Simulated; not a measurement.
The reference is Si in the diamond structure (space group Fd-3m, No. 227; a = 5.470 Å). Axes: x, y, z lie along the cube axes.

Now apply this change: a pure shear with ε_xy = ε_yx = 0.0143; the atoms relax in the strained cell.

Calculations: PBE (PAW; 420 eV plane waves; no spin-orbit coupling).

### Question
Give the band edges at the high-symmetry points of the new zone, measured from its valence-band maximum.

### Answer
```tsv
point	valence edge (eV)	conduction edge (eV)
Γ	0.00	2.27
X	-2.74	0.42
F₂	-2.64	0.95
Σ₀	-2.64	0.95
Y₀	-2.36	1.27
U₀	-2.36	1.27
R	-1.34	1.18
W	-3.89	4.14
S	-1.18	1.47
T	-2.92	0.62
```

The gap is 0.41 eV, indirect, Γ → Γ–X (93 % along).

No phonon test of stability was made. Labels are those of the standard path for the cell's own space group.
